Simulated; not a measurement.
Bond-angle distributions (per cent of the angles at each element, bins of 10°) of a relaxed model of amorphous germanium selenide (Ge45Se45) at 4.64 g/cm³. Level of theory: PBE, scalar-relativistic without spin-orbit coupling, PAW (unnamed code default set, large-core Se) (plane waves to 420 eV).

The cell was made by melting and quenching with the CHGNet potential and then relaxed with DFT. The hot cell started wider than the set density and was brought back towards it in steps. It is the lowest in DFT energy of 8 quenches. It is a model cell: composition and starting density were chosen by hand, and all elements were melted together. No dispersion term was used. Its density started from a set value of 4.64 and ended at 4.64 g/cm³. The simulated quench (nominally 30 K/ps over its main leg) is rapid and tends to freeze in more defects than a deposited or slowly cooled glass has. A cell of this size samples the disorder only roughly. The volume was held where the preparation left it and the shape relaxed, at a PBE pressure of 1.1 GPa. Stress components on the final sampling reach 1.1 GPa.

Bonds are counted up to Ge-Ge 2.85 Å, Ge-Se 2.84 Å, Se-Se 2.76 Å.

```json
[
 {"angle (°)": "50-60", "at Ge": "1", "at Se": "0"},
 {"angle (°)": "60-70", "at Ge": "1", "at Se": "2"},
 {"angle (°)": "70-80", "at Ge": "3", "at Se": "8"},
 {"angle (°)": "80-90", "at Ge": "18", "at Se": "31"},
 {"angle (°)": "90-100", "at Ge": "31", "at Se": "26"},
 {"angle (°)": "100-110", "at Ge": "24", "at Se": "17"},
 {"angle (°)": "110-120", "at Ge": "12", "at Se": "13"},
 {"angle (°)": "120-130", "at Ge": "5", "at Se": "2"},
 {"angle (°)": "130-140", "at Ge": "3", "at Se": "1"},
 {"angle (°)": "140-150", "at Ge": "1", "at Se": "0"},
 {"angle (°)": "150-160", "at Ge": "1", "at Se": "1"},
 {"angle (°)": "160-170", "at Ge": "1", "at Se": "0"},
 {"angle (°)": "170-180", "at Ge": "0", "at Se": "0"}
]
```

They go with these counts of neighbours within the cut-offs, cation contacts included: Ge mean 3.4, most often 3; Se mean 2.6, most often 3.
